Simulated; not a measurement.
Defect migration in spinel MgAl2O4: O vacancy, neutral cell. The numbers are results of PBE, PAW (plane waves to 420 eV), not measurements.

56-site cell at the relaxed PBE lattice, the Γ point alone, smearing 0.01 eV, spin-restricted, no finite-size correction. Energies are static. The charge state is imposed; whether it is stable for some Fermi level was not computed. Forms of the defect that were not tried may lie lower.

Barriers: single points on a 2×2×2 k-point mesh shifted by half a step at the bands' geometries (they differ from the bands' own by up to 0.61 eV, and are uncertain by about as much).

Relaxed starting cell (atoms counted from 1):

```
CELL_PARAMETERS angstrom
      8.16889     0.00000     0.00000
      0.00000     8.16889     0.00000
      0.00000     0.00000     8.16889
ATOMIC_POSITIONS crystal
  Mg 0.99922 0.00035 0.49903
  Mg 0.23665 0.76294 0.23764
  Al 0.37420 0.12563 0.37529
  Al 0.62217 0.87491 0.37487
  Al 0.87210 0.87435 0.12633
  Al 0.12525 0.12721 0.12637
  O  0.36105 0.13977 0.13898
  O  0.61054 0.11162 0.38883
  O  0.13732 0.36191 0.13842
  O  0.38577 0.88879 0.38688
  O  0.36038 0.36195 0.36150
  O  0.89028 0.10923 0.11283
  O  0.13789 0.13975 0.36216
  Mg 0.99922 0.50161 0.00034
  Mg 0.24923 0.25049 0.75017
  Al 0.37420 0.62538 0.87507
  Al 0.62418 0.37539 0.87557
  Al 0.87445 0.37539 0.62526
  Al 0.12466 0.62581 0.62328
  O  0.11091 0.38941 0.61125
  O  0.36037 0.63918 0.63872
  O  0.61054 0.61188 0.88906
  O  0.13731 0.86224 0.63870
  O  0.38774 0.38903 0.88900
  O  0.36102 0.86171 0.86087
  O  0.88793 0.61190 0.61162
  O  0.13787 0.63858 0.86094
  Mg 0.49789 0.00035 0.00032
  Mg 0.74912 0.75033 0.75024
  Al 0.87437 0.12525 0.87546
  Al 0.12526 0.87432 0.87337
  Al 0.37373 0.87490 0.62326
  Al 0.62418 0.12510 0.62531
  O  0.61017 0.88860 0.61126
  O  0.86126 0.13826 0.63953
  O  0.11170 0.10926 0.89137
  O  0.63789 0.36168 0.63898
  O  0.89034 0.88784 0.89145
  O  0.86127 0.36115 0.86236
  O  0.38772 0.11162 0.61165
  O  0.63842 0.13827 0.86238
  Mg 0.49849 0.50110 0.49957
  Mg 0.74909 0.25047 0.25035
  Al 0.87399 0.62539 0.37529
  Al 0.12466 0.37740 0.37481
  Al 0.37372 0.37737 0.12574
  Al 0.62218 0.62577 0.12577
  O  0.61017 0.38939 0.11204
  O  0.85985 0.63864 0.13895
  O  0.11078 0.61383 0.38686
  O  0.63753 0.86222 0.13844
  O  0.88793 0.38905 0.38880
  O  0.85980 0.86175 0.36208
  O  0.38578 0.61376 0.11188
  O  0.63767 0.63918 0.36151
```

End state 1 differs by these moves (Å; atoms that move under 0.08 Å are left out):

```
atom  element     Δx     Δy     Δz
----  -------  -----  -----  -----
2          Mg   0.09  -0.10   0.10
14         Mg  -0.10   0.09   0.10
49          O   2.05   2.05  -0.22
```

Q: Predict the forward and backward barriers to end state 1 from PBE, PAW.

A: forward 3.22 eV, backward 3.22 eV; at the saddle point atom 49 has neighbours Al at 1.76; 2 Mg at 2.02 Å. The check of the saddle point's order was inconclusive, and it lies on a symmetry element of the cell, where a band can be held.

End state 2 differs by these moves (Å; atoms that move under 0.08 Å are left out):

```tsv
atom	element	Δx	Δy	Δz
2	Mg	0.10	-0.10	0.10
12	O	1.78	-1.78	0.00
43	Mg	0.10	-0.10	-0.10
```

Q: Give the forward and backward barriers to end state 2 at the level PBE, PAW.

A: forward 3.92 eV, backward 3.92 eV; at the saddle point atom 12 has neighbours 2 Al at 1.72 Å. The program found a first-order saddle point.

End state 3 differs by these moves (Å; atoms that move under 0.08 Å are left out):

```
atom  element     Δx    Δy     Δz
----  -------  -----  ----  -----
2          Mg   0.21  0.00   0.21
10          O  -2.23  0.00  -2.23
```

Q: Give the forward and backward barriers to end state 3 at the level PBE, PAW.

A: forward 5.00 eV, backward 5.00 eV; at the saddle point atom 10 has neighbours 2 Al at 2.01; Mg at 1.80; 2 O at 2.32 Å. The check of the saddle point's order was inconclusive, and it lies on a symmetry element of the cell, where a band can be held.
